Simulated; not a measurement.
Subject: the strain energy of Cu, cell A over cell B. The value is E(A) − E(B), in meV per atom.

A: Cu (fcc, Fm-3m), 1 atom in the cell, strained: lattice held at the given values; spin state with PBE: run without spin, k-point mesh 20×20×20 on the run's own vectors.
```
CELL_PARAMETERS angstrom
      2.76069     0.00000     0.00000
      1.38034     2.39082     0.00000
      1.38034     0.79694     2.25409
ATOMIC_POSITIONS crystal
  Cu 0.00000 0.00000 0.00000
```

B: Cu (fcc, Fm-3m), 1 atom in the cell, strained: lattice held at the given values; spin state with PBE: run without spin, k-point mesh 22×22×22 on the run's own vectors.
```
CELL_PARAMETERS angstrom
      2.55619     0.00000     0.00000
      1.27810     2.21373     0.00000
      1.27810     0.73791     2.08712
ATOMIC_POSITIONS crystal
  Cu 0.00000 0.00000 0.00000
```

Computed with an electronic-structure code (plane waves, PAW), its PAW set soft_1, cutoff 420 eV, 500 eV for r2SCAN. The structures are at rest with PBE, within the held lattices; other levels are single points on them. Neutral cells; Fermi-Dirac smearing of at most 0.10 eV in the solids, energies taken to zero width. The lattices are those relaxed with PBE or held as stated, so at other levels the solids can be strained, which adds to the spread. A dispersion term (D3(BJ), or D4 for r2SCAN) was computed beside these levels and is taken off wherever the name lacks it. Nuclei at rest; no vibrational terms. No phonons were computed, so the higher form may be unstable once its symmetry is let go.

Question: Predict the value from r2SCAN.

Answer: 300 meV/atom for A less B, so Cu (fcc, Fm-3m) (B) lies lower.

Question: List the value at the remaining levels and say how far they part.

Answer: 
```tsv
Method	value (meV/atom)	less r2SCAN
PBE	202	-98
```

The levels span 98 meV/atom, from PBE (202) to r2SCAN (300).

The program is a first-principles code.
